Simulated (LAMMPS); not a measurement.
Molecular dynamics of CeO2 (fluorite) with 30 % of Ce sites Yb, with oxygen vacancies for neutrality, 730 atoms, at 1200 K and 0 GPa, heated as the crystal.

Level of theory: classical MD, Buckingham potential of Lewis and Catlow, J. Phys. C 18, 1149 (1985), first set, used with rigid ions (no shells), PPPM sums, short-range terms cut at 10 Å, modified for these runs by an r^-4 repulsive force inside the short-range force's maximum; code LAMMPS.

| r (Å) | g(r), Ce-O | g(r), O-Yb |
|---|---|---|
| 1.820 | 0.000 | 0.000 |
| 1.860 | 0.005 | 0.011 |
| 1.900 | 0.107 | 0.000 |
| 1.940 | 0.326 | 0.244 |
| 1.980 | 0.730 | 0.459 |
| 2.020 | 1.56 | 0.844 |
| 2.060 | 2.63 | 1.56 |
| 2.100 | 3.66 | 2.73 |
| 2.140 | 4.64 | 3.43 |
| 2.180 | 5.12 | 4.53 |
| 2.220 | 5.36 | 4.30 |
| 2.260 | 5.35 | 4.38 |
| 2.300 | 4.86 | 4.01 |
| 2.340 | 4.26 | 4.21 |
| 2.380 | 3.82 | 3.61 |
| 2.420 | 3.21 | 3.37 |
| 2.460 | 2.38 | 2.77 |
| 2.500 | 2.29 | 2.53 |
| 2.540 | 1.61 | 2.06 |
| 2.580 | 1.56 | 1.90 |
| 2.620 | 1.05 | 1.38 |
| 2.660 | 0.863 | 1.16 |
| 2.700 | 0.802 | 1.08 |
| 2.740 | 0.517 | 0.902 |
| 2.780 | 0.477 | 0.837 |
| 2.820 | 0.392 | 0.621 |
| 2.860 | 0.314 | 0.599 |
| 2.900 | 0.298 | 0.446 |
| 2.940 | 0.251 | 0.407 |
| 2.980 | 0.160 | 0.345 |
| 3.020 | 0.165 | 0.273 |
| 3.060 | 0.140 | 0.274 |
| 3.100 | 0.126 | 0.187 |
| 3.140 | 0.080 | 0.136 |
| 3.180 | 0.072 | 0.148 |
| 3.220 | 0.069 | 0.137 |
| 3.260 | 0.047 | 0.112 |
| 3.300 | 0.040 | 0.070 |
| 3.340 | 0.019 | 0.069 |
| 3.380 | 0.025 | 0.023 |
| 3.420 | 0.029 | 0.043 |
| 3.460 | 0.016 | 0.022 |
| 3.500 | 0.011 | 0.044 |
| 3.540 | 0.015 | 0.040 |
| 3.580 | 0.025 | 0.021 |
| 3.620 | 0.038 | 0.029 |
| 3.660 | 0.040 | 0.031 |
| 3.700 | 0.041 | 0.042 |
| 3.740 | 0.074 | 0.077 |
| 3.780 | 0.096 | 0.096 |
| 3.820 | 0.106 | 0.147 |
| 3.860 | 0.140 | 0.170 |
| 3.900 | 0.186 | 0.264 |
| 3.940 | 0.280 | 0.323 |
| 3.980 | 0.340 | 0.447 |
| 4.020 | 0.484 | 0.485 |
| 4.060 | 0.625 | 0.676 |
| 4.100 | 0.732 | 0.760 |
| 4.140 | 0.988 | 1.10 |
| 4.180 | 1.24 | 1.30 |
| 4.220 | 1.41 | 1.52 |
| 4.260 | 1.67 | 1.65 |
| 4.300 | 1.92 | 1.86 |
| 4.340 | 2.26 | 2.26 |
| 4.380 | 2.44 | 2.49 |
| 4.420 | 2.73 | 2.60 |
| 4.460 | 2.84 | 2.60 |
| 4.500 | 2.98 | 2.69 |
| 4.540 | 2.96 | 2.75 |
| 4.580 | 2.98 | 2.76 |
| 4.620 | 2.81 | 2.68 |
| 4.660 | 2.63 | 2.35 |
| 4.700 | 2.42 | 2.20 |
| 4.740 | 2.11 | 1.94 |
| 4.780 | 1.74 | 1.70 |
| 4.820 | 1.48 | 1.41 |
| 4.860 | 1.15 | 1.21 |
| 4.900 | 0.958 | 0.999 |
| 4.940 | 0.736 | 0.750 |
| 4.980 | 0.536 | 0.616 |
| 5.020 | 0.407 | 0.413 |
| 5.060 | 0.335 | 0.387 |
| 5.100 | 0.226 | 0.277 |
| 5.140 | 0.185 | 0.222 |
| 5.180 | 0.146 | 0.201 |
| 5.220 | 0.132 | 0.225 |
| 5.260 | 0.138 | 0.232 |
| 5.300 | 0.171 | 0.213 |
| 5.340 | 0.193 | 0.251 |
| 5.380 | 0.228 | 0.332 |
| 5.420 | 0.311 | 0.347 |
| 5.460 | 0.362 | 0.525 |
| 5.500 | 0.480 | 0.598 |
| 5.540 | 0.560 | 0.716 |
| 5.580 | 0.699 | 0.830 |
| 5.620 | 0.816 | 0.986 |
| 5.660 | 0.974 | 1.13 |
| 5.700 | 1.15 | 1.27 |
| 5.740 | 1.24 | 1.38 |
| 5.780 | 1.40 | 1.39 |
| 5.820 | 1.49 | 1.54 |
| 5.860 | 1.50 | 1.48 |

Main features:
- state found: crystal whose cations stay on their sites, while part of the oxygen ions hop between sites within 100 ps
- first peak of g(r), Ce-O: 2.23 Å, height 5.4
- coordination number of Ce by O: 7.41 (counted to 3.46 Å)
- coordination number of O by Ce: 2.81 (counted to 3.46 Å)
- first peak of g(r), O-Yb: about 2.2 Å, height 4.5

Caution: the potential ionic pair potential lewis1985a is fitted to static crystal properties with a polarisable anion, which is rigid here. Caution: the random arrangement on this lattice is imposed, and need not be a phase that exists in equilibrium.
